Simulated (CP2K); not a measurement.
# Convergence study of shifted k-point meshes for GaP (R3m, 2 atoms in the cell)

```xyz
2
Lattice="3.8653 0.0000 0.0000 1.9326 3.3474 0.0000 1.9326 1.1158 3.1560" Properties=species:S:1:pos:R:3 pbc="T T T"
Ga     0.0408     0.0236     0.0167
P      1.9326     1.1158     0.7890
```

Method: PBE, GPW, DZVP-MOLOPT-SR-GTH basis, GTH-PBE potentials (GTH_POTENTIALS) (CP2K 2026.2).

Base settings: CUTOFF = 600 Ry; REL_CUTOFF = 50 Ry; SMEAR/METHOD = FERMI_DIRAC; ELECTRONIC_TEMPERATURE = 232.09 K; KPOINTS/SCHEME = MONKHORST-PACK 4 4 4; GAMMA_CENTERED = T; XC_FUNCTIONAL = PBE; Ga/BASIS_SET = DZVP-MOLOPT-SR-GTH-q13; Ga/POTENTIAL = GTH-PBE-q13; P/BASIS_SET = DZVP-MOLOPT-SR-GTH-q5.

In this ladder: GAMMA_CENTERED = default.

Shifted meshes do not hold Γ, so a gap read on them misses any band edge there.

Only quantities that move along the ladder and can be compared are tabulated.

The starting cell has typed, rounded lattice constants, without a prior relaxation at this level. Its lattice was rescaled by up to half a per cent. One atom was moved a little off its site on purpose. Values carry the incompleteness of an atom-centred basis.

| KPOINTS/SCHEME | free energy less the last step's (meV/atom) | pressure (GPa) | largest difference of a force vector from the last step's (eV/Å) | gap on the mesh (eV) |
|---|---|---|---|---|
| MONKHORST-PACK 2 2 2 | 55.93 | 2.66 | 0.595 | 2.737 |
| MACDONALD 3 3 3 0.1666666667 0.1666666667 0.1666666667 | 4.57 | 2.34 | 0.122 | 2.016 |
| MONKHORST-PACK 4 4 4 | 0.48 | 2.32 | 0.028 | 2.013 |
| MACDONALD 5 5 5 0.1 0.1 0.1 | 0.10 | 2.32 | 0.005 | 1.811 |
| MONKHORST-PACK 6 6 6 | 0.06 | 2.32 | 0.001 | 1.824 |
| MACDONALD 7 7 7 0.07142857143 0.07142857143 0.07142857143 | 0.04 | 2.32 | 0.001 | 1.737 |
| MONKHORST-PACK 8 8 8 | 0.03 | 2.32 | 0.001 | 1.750 |
| MACDONALD 9 9 9 0.05555555556 0.05555555556 0.05555555556 | 0.02 | 2.32 | 0.001 | 1.703 |
| MONKHORST-PACK 10 10 10 | 0.01 | 2.32 | 0.000 | 1.694 |
| MONKHORST-PACK 12 12 12 | 0.00 | 2.32 | 0.000 | 1.652 |
| MACDONALD 15 15 15 0.03333333333 0.03333333333 0.03333333333 | 0.00 | 2.32 | 0.000 | 1.608 |

Coarsest KPOINTS/SCHEME that holds the forces within 0.02 eV/Å of the last step, with all finer ones: MACDONALD 5 5 5 0.1 0.1 0.1; the step before is off by 0.028 eV/Å.

Coarsest KPOINTS/SCHEME that holds the free energy within 1 meV/atom of the last step, with all finer ones: MONKHORST-PACK 4 4 4; the step before is off by 4.6 meV/atom.

The gap on the mesh jumps up and down from mesh to mesh; it is no smooth measure of convergence.
